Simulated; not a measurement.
Sn on the 1x1 (111) surface of fcc Ni, ferromagnetic, one in a 3x3 cell, energies for each (48.3 Å²). Energies are against an atom of beta tin, without zero-point or thermal terms; each row is named by its start.

All values below come from PBE (plane waves to 420 eV, PAW).

Model: 37-atom slab, 6.0 Å thick at the start under the adsorbate (thin: gaps and levels are the slab's own), 5x5x1 mesh, Fermi-Dirac 0.1 eV, dipole correction, 18 atoms held, the rest relaxed; each run with such symmetry as its start has; spin-polarised, no spin-orbit, no U, no dispersion correction.

A negative adsorption energy means that the adsorbate is more stable on the surface than in its reference. Heights count from the host atoms within 0.3 Å of the top one.

```tsv
starting site	E_ads (eV)	height (Å)	nearest host atom (Å)	bonded to	Δ work function (eV)	lateral drift (Å)	moment (μB)
top Ni	(withheld)	2.13	Ni 2.35	Ni	-0.69	0.0	23.2
hollow Ni-Ni-Ni over Ni at depth 2.0 Å	-1.04	2.07	Ni 2.55	3 Ni	-0.59	0.0	23.0
hollow Ni-Ni-Ni over Ni at depth 4.0 Å	-1.04	2.08	Ni 2.55	3 Ni	-0.59	0.0	23.0
```

Question: Fill in the missing entries.

Answer: 
- top Ni, E_ads (eV): -0.61
